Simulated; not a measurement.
Functionals compared on a O vacancy (middle of the slab) in a 2x1 cell of the 1x1 (101) surface of anatase TiO2 (cut with top plane O), in the program (plane waves, PAW). The structure was relaxed with PBE; the other rows are single points on it, each with its references at the same level. Cutoff 420 eV (500 eV for r2SCAN). The points keep PBE's geometry, so the relaxation of a polaron and the settling of charge on one site are left out. HSE06 used the coarser mesh 2x3x1.

Model: 35-atom slab, 9.4 Å thick at the start (thin: gaps and levels are the slab's own), 3x4x1 mesh, Fermi-Dirac 0.01 eV, dipole correction, 4 atoms held, the rest relaxed; no symmetry held; spin-polarised from one start with parallel moments (other orders not tried), ending with about 0.2 μB a cell, a value that depends on the mesh; orders that need a larger cell were not tried, no spin-orbit, no U. The slab shows no gap on its mesh. These notes are the PBE run's. r2SCAN: The program's check for a lower electronic state was not made. HSE06: The program's check for a lower electronic state was not made.

```tsv
functional	formation energy (eV)
PBE	4.98
r2SCAN	(withheld)
HSE06	5.40
```

Problem. Fill in the missing entries.

Solution. 
- r2SCAN, formation energy (eV): 5.52

The program is a first-principles code.
